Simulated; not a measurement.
Results of r²SCAN-D4 (PAW) for CrCl₂ (Pnnm, No. 58).

Numerical settings: plane-wave cutoff 560 eV, 10×6×6 k mesh (along the axes of the cell as run), Fermi–Dirac smearing 0.01 eV, spin-polarised with parallel moments, scalar-relativistic PAW data made under PBE.

Computed at the level's own relaxed cell.

Question: What does this level give for the volume per atom, band gap, smallest direct gap on the k points sampled and Γ–Γ gap?

Answer: 
* **volume per atom**: 22.57 Å³/atom (relaxed cell)
* **band gap**: 0.92 eV (indirect)
* **smallest direct gap on the k points sampled**: 1.12 eV
* **Γ–Γ gap**: 1.23 eV

Note: the magnetic order was assumed, not searched for or taken from measurement; without U or exact exchange, gaps and moments of open d shells tend to come out too small.

Static lattice: no zero-point or thermal effects. The volume is only loosely determined: a cell held at 23.48 Å³/atom, with shape and atoms relaxed, comes out about equally low in energy.

Computing time: around 40 core-minutes (rough).
